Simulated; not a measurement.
This concerns the energy of one form of C over another. The value is E(A) − E(B), in meV per atom.

A: C (P6₂22), 3 atoms in the cell; this is a structure built by hand that this text hasn't matched to a measured one, k-point mesh 18×18×12 on the run's own vectors.
```xyz
3
Lattice="2.6055 0.0000 0.0000 -1.3028 2.2564 0.0000 0.0000 0.0000 2.8008" Properties=species:S:1:pos:R:3 pbc="T T T"
C      1.3028     0.0000     0.0000
C     -0.6514     1.1282     1.8672
C      0.6514     1.1282     0.9336
```

B: C (diamond, Fd-3m), 2 atoms in the cell, k-point mesh 16×16×16 on the run's own vectors.
```xyz
2
Lattice="0.0000 1.7858 1.7858 1.7858 0.0000 1.7858 1.7858 1.7858 0.0000" Properties=species:S:1:pos:R:3 pbc="T T T"
C      0.8929     0.8929     0.8929
C      0.0000     0.0000     0.0000
```

All numbers come from an electronic-structure code, plane waves with PAW, its PAW set soft_1, cutoff 420 eV, 500 eV for r2SCAN. The structures are at rest with PBE; other levels are single points on them. HSE06 runs on coarser k-point meshes, mended by the PBE difference between the two meshes. Neutral cells; Fermi-Dirac smearing of at most 0.05 eV in the solids, energies taken to zero width. The lattices are those relaxed with PBE, so at other levels the solids can be strained, which adds to the spread. A dispersion term (D3(BJ), or D4 for r2SCAN) was computed beside these levels and is taken off wherever the name lacks it. Space groups of crystals are read within 0.01 Å. Nuclei at rest; no vibrational terms. No phonons were computed, so the higher form may be unstable once its symmetry is let go.

Predict the value from r2SCAN.

1182 meV/atom for A less B, so C (diamond, Fd-3m) (B) lies lower.

How does the value move with the functional?


| Method | value (meV/atom) | less r2SCAN |
|---|---|---|
| HSE06 | 1172 | -10 |

The levels shown span 10 meV/atom, from HSE06 (1172) to r2SCAN (1182).
